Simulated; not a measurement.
A structure of Pb-slab on PtS2 (a run towards one local minimum of the spacing) (PtS2 octahedral (1T); facing atoms over hollows or bridges; layers strained to one cell) off equilibrium:

```yaml
crystal:
  lattice:
    - [3.54132, 0.00000, 0.00000]
    - [-1.77066, 3.06688, 0.00000]
    - [0.00000, 0.00000, 31.95100]
  atoms:
    - { symbol: S, position: [0.66667, 0.33333, 0.28168] }
    - { symbol: Pt, position: [0.00000, 0.00000, 0.32018] }
    - { symbol: S, position: [0.33333, 0.66667, 0.35867] }
    - { symbol: Pb, position: [0.00000, 0.00000, 0.44944] }
    - { symbol: Pb, position: [0.66667, 0.33333, 0.53906] }
    - { symbol: Pb, position: [0.33333, 0.66667, 0.62869] }
    - { symbol: Pb, position: [0.00000, 0.00000, 0.71832] }
```

The numbers are results of PBE+D3(BJ) (plane waves to 420 eV, PAW), not measurements. Spin–orbit coupling is left out. Its k-point mesh 15×15×1, Fermi–Dirac width 0.05 eV. A dipole correction is on.

**Question.** What forces act on the atoms (eV/Å, in the order given)?

**Answer.** 
```csv
atom,Fx,Fy,Fz
S1,0.000,0.000,-0.245
Pt2,0.000,0.000,-0.005
S3,0.000,0.000,0.246
Pb4,0.000,0.000,0.128
Pb5,0.000,0.000,-0.137
Pb6,0.000,0.000,0.138
Pb7,0.000,0.000,-0.125
```
